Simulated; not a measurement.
Take SnTe in the rock salt structure (space group Fm-3m, No. 225; a = 6.3712 Å) as the base.

Level of theory: r2SCAN, scalar-relativistic without spin-orbit coupling, earlier PAW set.

One change was made to it. Results:

The width of the top valence band decreases by 0.375 eV to 3.59 eV; the mean gap deformation potential ΔEg/Δln V is +2.9 eV.

Problem. Which change produced these results?
A) pressure 0.9 GPa
B) pressure −2 GPa
C) pressure −1 GPa

Solution. B, pressure −2 GPa. For comparison, the width of the top valence band in the other runs: pressure 0.9 GPa gives 4.11 eV; pressure −1 GPa gives 3.78 eV.

Spin-orbit coupling, missing from the scalar runs, can matter with Te. Load acts through the strain it causes; cell and atoms are relaxed under it. Whether these cells are dynamically stable was not tested.
